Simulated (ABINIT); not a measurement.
# ABINIT run on PbTe (I4mm, 2 atoms in the cell): self-consistent single point

Method: PBE, PAW (JTH v2.0 PBE PAW) (plane waves; ABINIT).

Input as run:

```
# PbTe, JTH v2.0 PBE PAW
pp_dirpath "./"
pseudos "Te.GGA_PBE-JTH.xml, Pb.GGA_PBE-JTH.xml"
acell 3*1.0
rprim
        -0.0000000000    6.0855039364    6.0855039364
         6.0855039364   -0.0000000000    6.0855039364
         6.0855039364    6.0855039364   -0.0000000000
natom 2
ntypat 2
znucl 52 82
typat 1 2
xred
         0.5077630000    0.5077630000    0.4922370000
         0.0000000000    0.0000000000    0.0000000000
ecut 20
pawecutdg 40
occopt 3
tsmear 0.05 eV
nband 15
kptopt 1
ngkpt 3 3 3
nshiftk 1
shiftk 0 0 0
nstep 100
toldfe 1.0e-09
prtwf 0
prtden 0
prtvol 1
enunit 1
```

Log, with long lists cut:

```
 Symmetries : space group I4 m m (#107); Bravais tI (body-center tetrag.)

 -outvars: echo values of preprocessed input variables --------
            acell      1.0000000000E+00  1.0000000000E+00  1.0000000000E+00 Bohr
             ecut      2.00000000E+01 Hartree
           enunit           1
              ixc     -101130
         kptrlatt        3    0    0      0    3    0      0    0    3
          kptrlen      2.58186066E+01
            natom           2
            nband          15
            ngfft          36      36      36
          ngfftdg          50      50      50
             nkpt           6
            nstep         100
             nsym           8
           ntypat           2
           occopt           3
        pawecutdg      4.00000000E+01 Hartree
            rprim     -0.0000000000E+00  6.0855039364E+00  6.0855039364E+00
                       6.0855039364E+00 -0.0000000000E+00  6.0855039364E+00
                       6.0855039364E+00  6.0855039364E+00 -0.0000000000E+00
          spgroup         107
           toldfe      1.00000000E-09 Hartree
           tsmear      1.83746627E-03 Hartree
            typat      1  2
           useylm           1
             xred      5.0776300000E-01  5.0776300000E-01  4.9223700000E-01
                       0.0000000000E+00  0.0000000000E+00  0.0000000000E+00
            znucl       52.00000   82.00000

== DATASET  1 ==================================================================

 Real(R)+Recip(G) space primitive vectors, cartesian coordinates (Bohr,Bohr^-1):
 R(1)=  0.0000000  6.0855039  6.0855039  G(1)= -0.0821625  0.0821625  0.0821625
 R(2)=  6.0855039  0.0000000  6.0855039  G(2)=  0.0821625 -0.0821625  0.0821625
 R(3)=  6.0855039  6.0855039  0.0000000  G(3)=  0.0821625  0.0821625 -0.0821625
 Unit cell volume ucvol=  4.5073329E+02 bohr^3
 Angles (23,13,12)=  6.00000000E+01  6.00000000E+01  6.00000000E+01 degrees

 Coarse grid specifications (used for wave-functions):

 getcut: wavevector=  0.0000  0.0000  0.0000  ngfft=  36  36  36
         ecut(hartree)=     20.000   => boxcut(ratio)=   2.07783

 Fine grid specifications (used for densities):

 getcut: wavevector=  0.0000  0.0000  0.0000  ngfft=  50  50  50
         ecut(hartree)=     40.000   => boxcut(ratio)=   2.04144

   2.67418901E+03                                ecore*ucvol(ha*bohr**3)

_setup2: Arith. and geom. avg. npw (full set) are    1916.037    1915.929

--- !BeginCycle
solver: {iscf: 17, nstep: 100, nline: 4, wfoptalg: 10, }
tolerances: {toldfe: 1.00E-09, }
...

     iter   Etot(hartree)      deltaE(h)  residm     nres2
 ETOT  1  -68.469267926557    -6.847E+01 2.907E+00 3.541E+00
 ETOT  2  -69.562244550863    -1.093E+00 2.648E-01 2.545E+00
 ETOT  3  -69.556531058800     5.713E-03 1.171E-02 5.762E-01
 ETOT  4  -69.555433291804     1.098E-03 5.154E-03 1.091E-01
 ETOT  5  -69.555437976072    -4.684E-06 3.610E-03 1.304E-02
 ETOT  6  -69.555436014400     1.962E-06 1.424E-03 1.273E-03
   [... 2 lines left out ...]
 ETOT  9  -69.555442626458    -4.083E-08 6.678E-04 3.260E-07
 ETOT 10  -69.555442650468    -2.401E-08 5.695E-04 6.693E-08
 ETOT 11  -69.555442651707    -1.239E-09 6.647E-04 9.344E-09
 ETOT 12  -69.555442651801    -9.437E-11 4.507E-04 4.715E-10
 ETOT 13  -69.555442651819    -1.798E-11 5.790E-04 1.737E-10

 At SCF step   13, etot is converged :
  for the second time, diff in etot=  1.798E-11 < toldfe=  1.000E-09

 Cartesian components of stress tensor (hartree/bohr^3)
  sigma(1 1)= -7.75483820E-05  sigma(3 2)=  0.00000000E+00
  sigma(2 2)= -7.75483820E-05  sigma(3 1)=  0.00000000E+00
  sigma(3 3)= -8.18183073E-05  sigma(2 1)=  0.00000000E+00

 ----iterations are completed or convergence reached----

 reduced coordinates (array xred) for    2 atoms
       0.507763000000      0.507763000000      0.492237000000
       0.000000000000      0.000000000000      0.000000000000
 cartesian forces (eV/Angstrom) at end:
    1      0.00000000000000     0.00000000000000    -0.00289649714712
    2     -0.00000000000000    -0.00000000000000     0.00289649714712
 frms,max,avg= 1.6722934E-03 2.8964971E-03   0.000E+00  0.000E+00  2.731E-04 e/A
 length scales=  1.000000000000  1.000000000000  1.000000000000 bohr
              =  0.529177208590  0.529177208590  0.529177208590 angstroms
 Fermi (or HOMO) energy (eV) =  -0.28870   Average Vxc (eV)=  -9.04328
 Eigenvalues (   eV  ) for nkpt=   6  k points:
 kpt#   1, nband= 15, wtk=  0.03704, kpt=  0.0000  0.0000  0.0000 (reduced coord)
 -17.54618  -17.54605  -17.54077  -17.54054  -17.54054  -12.93756   -6.39748   -2.21684
  -2.21055   -2.21055    3.32948    3.32948    3.34867    5.01747    5.03033
 prteigrs : prtvol=0 or 1, do not print more k-points.

--- !EnergyTerms
comment             : Components of total free energy in Hartree
kinetic             :  7.45341907479560E+00
hartree             :  2.20555507830764E+01
xc                  : -6.57959993616816E+00
Ewald energy        : -5.12150783150179E+01
psp_core            :  5.93297421303162E+00
local_psp           : -6.82525281237925E+01
spherical_terms     :  2.10498172079440E+01
internal            : -6.95554450961309E+01
'-kT*entropy'       : -3.85642891559692E-10
total_energy        : -6.95554450965166E+01
total_energy_eV     : -1.89269991607447E+03
...

-Cartesian components of stress tensor (GPa)         [Pressure=  2.3234E+00 GPa]
- sigma(1 1)= -2.28155178E+00  sigma(3 2)=  0.00000000E+00
- sigma(2 2)= -2.28155178E+00  sigma(3 1)=  0.00000000E+00
- sigma(3 3)= -2.40717730E+00  sigma(2 1)=  0.00000000E+00

 Calculation completed.
```

The run converged in 13 iterations.

The starting cell has typed, rounded lattice constants, without a prior relaxation at this level. Its lattice was rescaled by up to half a per cent. One atom was moved a little off its site on purpose.

These are the values that this program gave, and no reference: the one-centre exchange-correlation terms come from a truncated expansion.
